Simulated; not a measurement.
Hypothetical R-3 C: carrier doping

Consider C (space group R-3, No. 148; a = 6.3567 Å, c = 3.8730 Å (hexagonal axes); a hypothetical phase, not in the database extracts checked).

Carriers are added with a uniform background; the cell is held fixed and the atoms are relaxed at each doping, so the gap changes include their shifts; the Fermi–Dirac width is that of 300 K.

The values are results of PBE, scalar-relativistic without spin-orbit coupling, not measurements.

Notes on the quantities. Fermi level from band edge: Fermi level relative to the doped band's edge (positive inside the band; to 0.05 eV).

```tsv
change	gap between the host's bands	Fermi level from band edge	gap character
undoped	3.43 eV	–	indirect, T → L
electrons 2.0×10^21 cm⁻³	3.40 eV	+0.35 eV	indirect, T → L
electrons 3.0×10^21 cm⁻³	3.38 eV	+0.45 eV	indirect, T → L
electrons 1.0×10^22 cm⁻³	3.26 eV	+0.80 eV	indirect, T → L
electrons 2.0×10^22 cm⁻³	2.99 eV	+1.00 eV	indirect, T → L
holes 2.0×10^21 cm⁻³	3.38 eV	+0.50 eV	indirect, T → L
holes 3.0×10^21 cm⁻³	3.36 eV	+0.65 eV	indirect, T → L
holes 1.0×10^22 cm⁻³	3.25 eV	+1.15 eV	indirect, T → L
holes 2.0×10^22 cm⁻³	2.44 eV	+1.65 eV	direct at T
```

Carriers are added with a uniform compensating background; total energy and stress of such cells depend on the potential's zero and are not compared; many-body gap narrowing is missing at this level. Stability against distortions was not tested.
